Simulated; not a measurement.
A computed series for Mg2Ge: response to strain

Start from Mg₂Ge in the anti-fluorite structure (space group Fm-3m, No. 225).

```
Mg2Ge
1.0
    0.00000     3.21058     3.21058
    3.21058     0.00000     3.21058
    3.21058     3.21058     0.00000
Ge Mg
1 2
Direct
  0.00000   0.00000   0.00000
  0.25000   0.25000   0.25000
  0.75000   0.75000   0.75000
```

Cartesian axes are those of the cell as printed.

Strains are applied to the cell and any free atomic positions relax; under biaxial strain the out-of-plane vector relaxes too.

Method: DFT with PBE, PAW potentials and a 420 eV plane-wave cutoff, no SOC, earlier PAW set.

Candidates:
(a) isotropic strain −0.76 %
(b) biaxial strain +0.69 %, plane normal [001], relaxed out of plane
(c) isotropic strain −5.76 %

Base values:

The band gap is 0.17 eV.

**Question.** Order them by band gap, lowest first.

**Answer.** (c) isotropic strain −5.76 % (zero), (b) biaxial strain +0.69 %, plane normal [001], relaxed out of plane (0.12 eV), (a) isotropic strain −0.76 % (0.15 eV)

A case with no gap was solved on a k-mesh chosen for an insulator, which is coarse for it. Stability against distortions was not tested. The final runs are not spin-polarised. A zero or small gap of Mg2Ge can be the functional's error rather than a property of the material.
